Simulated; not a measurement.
For BeS (model structure, started from the litharge type but relaxed to flat square layers, P4/mmm, No. 123; a and c are those of the primitive cell with 2 atoms), PBEsol (plane waves, PAW) gives:

```
Property                         Result
------------------------------  -------
equilibrium lattice constant a  3.057 Å
c axis length                   4.735 Å
```

### Question
What does PBE-D3(BJ) (PAW) give for the same quantities?

### Answer

- lattice constant a: 3.051 Å (decreases by 0.2 %)
- lattice parameter c: 3.972 Å (falls by 16 %)

Changes are worked out from the printed values.

Unless a cell is named, each level is at its own relaxed cell (PBEsol 22.13, PBE-D3(BJ) 18.48 Å³/atom).

The program's density-functional and Hartree–Fock values are scalar-relativistic unless marked +SOC, with PAW data made under PBE.

A model structure was made by putting elements into a prototype or built by hand; it is no filed structure, need not be a known phase, and can be a saddle point held by its symmetry.
